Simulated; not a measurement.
Band offsets of SrZrO3 less SrTiO3 at a (001) junction, both in the cubic perovskite type (SrZrO3 held in this type, which need not be the stable form; untilted and non-polar, as the cell's symmetry holds it, where a distortion can lie lower) on the lattice of SrZrO3, plain interfaces, from a 4/5 superlattice relaxed at PBE. Every level ran on that geometry; hybrids on coarser meshes.

Methods: PBE (plane waves to 420 eV, PAW); HSE06 (plane waves to 420 eV, PAW). Geometries and values that name no level are of the first. Spin–orbit coupling is left out; the runs are not spin-polarised; PBE gaps are too small against experiment. Its k-point mesh 6×6×1, Fermi–Dirac width 0.01 eV. HSE06 ran on meshes of its own (5×5×5, 4×4×1); its edges and gaps are taken over the mesh and over extra points off it, mostly where PBE has its edges.

```csv
level,valence offset (eV),conduction offset (eV),alignment
PBE,-0.21,–,–
"HSE06 edges, PBE line-up",(withheld),(withheld),(withheld)
HSE06,(withheld),(withheld),–
```

Q: What belongs in the gaps?

A: 
- HSE06 edges, PBE line-up, valence offset (eV): -0.21
- HSE06 edges, PBE line-up, conduction offset (eV): +1.58
- HSE06 edges, PBE line-up, alignment: type I
- HSE06, valence offset (eV): -0.17
- HSE06, conduction offset (eV): +1.62

Against the last row, PBE's valence offset differs by -0.04 eV (PBE less that row).
